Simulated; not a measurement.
# A computed series for BaTe: pressure series

Start from BaTe in the rock salt structure (space group Fm-3m, No. 225; a = 7.064 Å).

Cell and atoms are relaxed at each pressure.

Calculations: PBE (plane waves to 420 eV, PAW, scalar-relativistic without spin-orbit coupling).

Notes on the quantities. hole mass: degenerate bands, along [100].

```tsv
change	width of the top valence band	electron mass	hole mass	volume per atom
base	1.02 eV	1.3 mₑ along k, 0.28 mₑ across (at X)	0.16, 1.3, 1.3 mₑ (at Γ)	44.07 Å³
pressure −2 GPa	0.88 eV	1.4 mₑ along k, 0.31 mₑ across (at X)	0.18, 1.4, 1.4 mₑ (at Γ)	47.93 Å³
pressure −1 GPa	0.95 eV	1.3 mₑ along k, 0.29 mₑ across (at X)	0.17, 1.4, 1.4 mₑ (at Γ)	45.76 Å³
pressure 0.3 GPa	1.03 eV	1.3 mₑ along k, 0.28 mₑ across (at X)	0.16, 1.3, 1.3 mₑ (at Γ)	43.64 Å³
pressure 0.7 GPa	1.06 eV	1.3 mₑ along k, 0.28 mₑ across (at X)	0.16, 1.3, 1.3 mₑ (at Γ)	43.06 Å³
pressure 1.5 GPa	1.10 eV	1.3 mₑ along k, 0.27 mₑ across (at X)	0.16, 1.3, 1.3 mₑ (at Γ)	42.04 Å³
pressure 3 GPa	1.18 eV	1.3 mₑ along k, 0.26 mₑ across (at X)	0.15, 1.2, 1.2 mₑ (at Γ)	40.41 Å³
pressure 5 GPa	1.27 eV	1.3 mₑ along k, 0.24 mₑ across (at X)	0.15, 1.2, 1.2 mₑ (at Γ)	38.65 Å³
pressure 7.5 GPa	1.38 eV	1.3 mₑ along k, 0.23 mₑ across (at X)	0.14, 1.1, 1.1 mₑ (at Γ)	36.89 Å³
pressure 10 GPa	1.48 eV	1.3 mₑ along k, 0.21 mₑ across (at X)	0.13, 1.1, 1.1 mₑ (at Γ)	35.46 Å³
```

Spin-orbit coupling, missing from the scalar runs, can matter with Te. The levels and masses belong to the bands next to the band gap. Load acts through the strain it causes; cell and atoms are relaxed under it. Masses are band curvatures over ±0.01 Å⁻¹ around the edge. Along k means along the line from Γ to the band edge. Whether these cells are dynamically stable was not tested. Competing high-pressure phases were not computed.

The program is a first-principles code.
